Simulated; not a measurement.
**Co on the 1x1 (100) surface of rock-salt MgO (cut with top plane Mg + O), one in a 2x2 cell, started at the site 'hollow Mg-Mg-O-O'**

Host crystal: rock-salt MgO, with a band gap (PBE, scalar-relativistic without spin-orbit coupling).

Method: PBE (plane waves to 420 eV, PAW).

Model: 33-atom slab, 6.4 Å thick at the start under the adsorbate (thin: gaps and levels are the slab's own), 3x3x1 mesh, Fermi-Dirac 0.01 eV, dipole correction, 16 atoms held, the rest relaxed; symmetry of the start imposed; spin-polarised, ending with about 3.0 μB a cell, a value that depends on the mesh; orders that need a larger cell were not tried, no spin-orbit, no U, no dispersion correction. The slab shows no gap over 0.04 eV on its mesh. At the end it still sits over the hollow, with 2 O and 2 Mg as its nearest neighbours. In PBE this state lies 0.67 eV over the lowest of the starts that converged ('bridge Mg-O (span 2.1 Å)').

* **adsorption energy against an atom of hcp Co, ferromagnetic**: 4.54 eV
* **change of the step from the bottom to the top vacuum level, against the clean slab**: 1.08 eV
* **energy released by relaxation**: 0.043 eV
* **height of the binding atom over the mean of the host atoms within 0.3 Å of the top one**: 221.1 pm
* **nearest host atoms of the binding atom**: O at 2.63 Å, O at 2.63 Å, Mg at 2.73 Å
* **largest move of a host atom**: 0.04 Å
* **cost**: roughly 23 core-minutes

A negative adsorption energy means that the adsorbate is more stable on the surface than in its reference.
